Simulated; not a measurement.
zinc blende CdS, (001) cell (CdS held in this type, which need not be the stable form), on its own PBE lattice.

```xyz
4
Lattice="4.1902 0.0000 0.0000 0.0000 4.1902 0.0000 0.0000 0.0000 5.9253" Properties=species:S:1:pos:R:3 pbc="T T T"
Cd     0.0000     0.0000     0.0000
S      2.0951     0.0000     1.4813
Cd     2.0951     2.0951     2.9626
S      0.0000     2.0951     4.4440
```

Methods: PBE (plane waves to 420 eV, PAW); r2SCAN (plane waves to 500 eV, PAW); PBE with spin-orbit coupling (plane waves to 420 eV, PAW); HSE06 (plane waves to 420 eV, PAW); HSE06 with spin-orbit coupling (plane waves to 420 eV, PAW). Geometries and values that name no level are of the first. Values not marked SOC have no spin–orbit coupling; PBE gaps are too small against experiment. Its k-point mesh 7×7×5, Fermi–Dirac width 0.01 eV. HSE06 ran on meshes of its own (5×5×4, 4×4×3); its edges and gaps are taken over the mesh and over extra points off it, mostly where PBE has its edges.

All levels ran on one geometry.

```
level       mesh  gap (eV)  valence edge over the mean potential (eV)  conduction edge (eV)
---------  -----  --------  -----------------------------------------  --------------------
PBE        7×7×5      1.04                                       0.91                  1.95
r2SCAN     7×7×5      1.49                                       0.64                  2.12
HSE06      5×5×4      2.04                                       0.26                  2.31
PBE+SOC    7×7×5      1.03                                       0.92                  1.95
HSE06+SOC  4×4×3      2.02                                       0.29                  2.31
```

How far does the split-off band lie under the valence top at Γ?

0.05 eV (PBE+SOC), 0.07 eV (HSE06+SOC).
